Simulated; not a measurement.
A computed series for Rh: response to strain

Base system: Rh in the fcc (Cu type) structure (space group Fm-3m, No. 225; a = 3.832 Å; relaxed with 0.1 eV smearing). Axes: x, y, z lie along the cube axes.

Strains are applied to the cell and any free atomic positions relax; under biaxial strain the out-of-plane vector relaxes too.

Computed with PBE (plane waves to 420 eV, PAW, spin-orbit coupling left out), earlier PAW set.

Candidates:
(a) biaxial strain +1.14 %, plane normal [001], relaxed out of plane
(b) biaxial strain −2.52 %, plane normal [001], relaxed out of plane
(c) biaxial strain −0.38 %, plane normal [111], relaxed out of plane

Problem. Order them by out-of-plane strain, lowest first.

Solution. (a) biaxial strain +1.14 %, plane normal [001], relaxed out of plane (-1.00 %), (c) biaxial strain −0.38 %, plane normal [111], relaxed out of plane (+0.20 %), (b) biaxial strain −2.52 %, plane normal [001], relaxed out of plane (+2.29 %)

No phonon test of stability was made. All final runs are without spin polarisation.

The program is a quantum-chemistry and plane-wave code.
